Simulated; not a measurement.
## Response to strain in TaTlO3

Base system: TaTlO₃ in the cubic perovskite structure (space group Pm-3m, No. 221; a = 4.0336 Å; a cell from a computed database, its experimental status unchecked). Axes: x, y, z lie along the cube axes.

Strains are applied to the cell and any free atomic positions relax; under biaxial strain the out-of-plane vector relaxes too.

Method: PBEsol, PAW, 420 eV (spin-orbit coupling left out).

Notes on the quantities. pressure: mean of the normal stresses, compression positive; energy relative to the base: free energy F.

```tsv
case	hole mass	pressure	gap character	energy relative to the base	band gap
base	0.22 mₑ along k, 1.0 mₑ across (at X)	-0.01 GPa	direct at X	0 meV/atom	0.61 eV
biaxial strain +2.93 %, plane normal [001], relaxed out of plane	0.21 mₑ along k, 0.91 mₑ across (at Z)	-7.56 GPa	direct at Z	+29 meV/atom	0.49 eV
biaxial strain −3.75 %, plane normal [110], relaxed out of plane	–	10.73 GPa	direct at Z	+47 meV/atom	0.19 eV
isotropic strain +0.42 %	0.22 mₑ along k, 1.0 mₑ across (at X)	-2.52 GPa	direct at X	+1.4 meV/atom	0.64 eV
uniaxial strain ε_yy = −5.53 %	[?]	[?]	direct at Z	[?]	[?]
```

Question: Fill in the withheld entries from the trend.

Answer: 
- uniaxial strain ε_yy = −5.53 %, hole mass: 0.18 mₑ along k, 0.84 mₑ across (at Z)
- uniaxial strain ε_yy = −5.53 %, pressure: 14.59 GPa
- uniaxial strain ε_yy = −5.53 %, energy relative to the base: +62 meV/atom
- uniaxial strain ε_yy = −5.53 %, band gap: 0.18 eV

Spin-orbit coupling, missing from the scalar runs, can matter with Ta and Tl. Masses are band curvatures over ±0.01 Å⁻¹ around the edge. Along k means along the line from Γ to the band edge. Stability against distortions was not tested. Many cubic perovskites are stable only at high temperature; tilts and polar distortions were not tested. A zero or small gap of TaTlO3 under biaxial strain −3.75 %, plane normal [110], relaxed out of plane and TaTlO3 under uniaxial strain ε_yy = −5.53 % can be the functional's error rather than a property of the material. k-point labels follow each cell's own Brillouin zone.
